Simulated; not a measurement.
Consider O vacancy in wurtzite BeO, charge state +2. Method: PBE, PAW (plane waves to 420 eV).

Settings: 72 host sites, the relaxed PBE lattice, the Γ point alone, smearing 0.01 eV, spin-restricted, no image-charge correction. Energies are static. The charge state is imposed; whether it is stable for some Fermi level was not computed. Forms of the defect that were not tried may lie lower.

Barriers: single points on a 2×2×2 k-point mesh shifted by half a step along c at the bands' geometries (they differ from the bands' own by up to 0.14 eV, and are uncertain by about as much).

The step: one O atom jumps into the vacancy from a nearby O site. Atoms about the jump, Cartesian Å from the middle of the jump, before and after:

```csv
atom,x0,y0,z0,x1,y1,z1
O1,0.67,1.16,0.00,-0.67,-1.16,0.00
Be2,1.00,-0.20,0.67,0.68,-0.76,0.67
Be3,-0.68,1.97,0.55,-1.00,2.14,0.67
Be4,-2.36,-0.20,0.67,-2.05,-0.40,0.55
O5,-2.03,1.16,0.00,-2.02,1.18,0.00
Be6,-0.68,-1.17,-2.23,-0.69,-1.17,-1.70
Be7,0.67,1.18,-1.70,0.68,1.18,-2.23
O8,0.67,-0.39,2.19,0.68,-0.39,2.19
O9,0.68,-0.39,-2.22,0.68,-0.39,-2.22
Be10,-2.03,1.18,-1.70,-2.04,1.17,-1.70
O11,2.02,-1.17,0.00,2.02,-1.16,0.00
O12,-0.68,1.96,2.20,-0.68,1.96,2.19
O13,-2.03,-0.39,2.19,-2.04,-0.39,2.20
O14,-0.68,1.96,-2.20,-0.68,1.96,-2.22
O15,-2.04,-0.39,-2.22,-2.03,-0.39,-2.20
Be16,0.67,1.21,2.75,0.68,1.18,2.73
Be17,-0.68,-1.17,2.73,-0.71,-1.18,2.75
Be18,2.03,-1.18,-1.70,2.04,-1.17,-1.70
Be19,2.03,1.96,0.53,2.35,2.14,0.67
Be20,-0.68,-3.11,0.67,-0.68,-2.74,0.53
O21,-0.68,3.52,0.00,-0.68,3.51,0.00
O22,-3.38,-1.17,0.00,-3.39,-1.17,0.00
Be23,-2.03,1.21,2.75,-2.06,1.15,2.75
```

Question: Where do these atoms stand at the saddle point, and how high is it?

Answer: 
```csv
atom,x,y,z
O1,-0.28,0.17,0.03
Be2,0.87,-0.49,0.71
Be3,-0.84,1.82,0.53
Be4,-1.99,-0.17,0.53
O5,-2.26,1.31,-0.05
Be6,-0.66,-1.10,-2.02
Be7,0.63,1.14,-2.02
O8,0.76,-0.43,2.28
O9,0.73,-0.41,-2.31
Be10,-2.10,1.22,-1.70
O11,2.09,-1.20,0.01
O12,-0.68,1.93,2.17
O13,-2.00,-0.37,2.17
O14,-0.70,1.95,-2.23
O15,-2.03,-0.35,-2.23
Be16,0.66,1.17,2.74
Be17,-0.67,-1.14,2.74
Be18,2.07,-1.19,-1.69
Be19,2.25,2.09,0.66
Be20,-0.68,-2.98,0.66
O21,-0.63,3.43,0.00
O22,-3.28,-1.16,0.00
Be23,-2.04,1.19,2.73
```
It lies 2.60 eV above the start and 2.60 eV above the end. The saddle point's order was not checked, and it lies on a symmetry element of the cell, where a band can be held.
